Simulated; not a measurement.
Consider the following.

Host crystal: wurtzite ZnO, with a band gap (PBE, scalar-relativistic without spin-orbit coupling).

End structure of Br on the 1x1 (10-10) surface of wurtzite ZnO (cut with top plane O + Zn), one in a 1x1 cell, started at the site 'bridge Zn-Zn (span 3.3 Å) #2':

```yaml
crystal:
  lattice:
    - [3.27949, 0.00000, 0.00000]
    - [0.00000, 5.29379, 0.00000]
    - [0.00000, 0.00000, 28.50000]
  atoms:
    - { symbol: O, position: [0.50000, 0.37743, 0.33452] }
    - { symbol: Zn, position: [0.50000, 0.03125, 0.34633] }
    - { symbol: O, position: [0.00000, 0.87215, 0.36753] }
    - { symbol: Zn, position: [0.00000, 0.49479, 0.36289] }
    - { symbol: O, position: [0.00000, 0.37176, 0.43285] }
    - { symbol: Zn, position: [0.00000, 0.99599, 0.43628] }
    - { symbol: O, position: [0.50000, 0.87015, 0.46746] }
    - { symbol: Zn, position: [0.50000, 0.49048, 0.46515] }
    - { symbol: O, position: [0.49796, 0.37201, 0.53237] }
    - { symbol: Zn, position: [0.49830, 0.99396, 0.53439] }
    - { symbol: O, position: [0.99842, 0.86910, 0.56537] }
    - { symbol: Zn, position: [0.99780, 0.49110, 0.56646] }
    - { symbol: O, position: [0.99708, 0.36016, 0.63216] }
    - { symbol: Zn, position: [0.99764, 0.98360, 0.63420] }
    - { symbol: O, position: [0.49764, 0.84145, 0.65850] }
    - { symbol: Zn, position: [0.49678, 0.48147, 0.66700] }
    - { symbol: Br, position: [0.49676, 0.27261, 0.74196] }
```

Model: 17-atom slab, 9.4 Å thick at the start under the adsorbate (thin: gaps and levels are the slab's own), 6x4x1 mesh, Fermi-Dirac 0.01 eV, dipole correction, 8 atoms held, the rest relaxed; no symmetry held; spin-polarised, ending with about 0.6 μB a cell, a value that depends on the mesh; orders that need a larger cell were not tried, no spin-orbit, no U, no dispersion correction. The slab shows no gap over 0.04 eV on its mesh. At the end it is bonded to Zn. In PBE it is, or lies within 0.03 eV of, the lowest of the starts that converged.

A negative adsorption energy means that the adsorbate is more stable on the surface than in its reference.

### Question
Estimate the change of the step from the bottom to the top vacuum level, against the clean slab that the program with PBE returns for this input.

### Answer
1.14 eV

### Question
Predict the adsorption energy against ½ Br2(g) from PBE.

### Answer
-0.15 eV

### Question
Estimate the work function of the top face that PBE returns for this input.

### Answer
6.93 eV
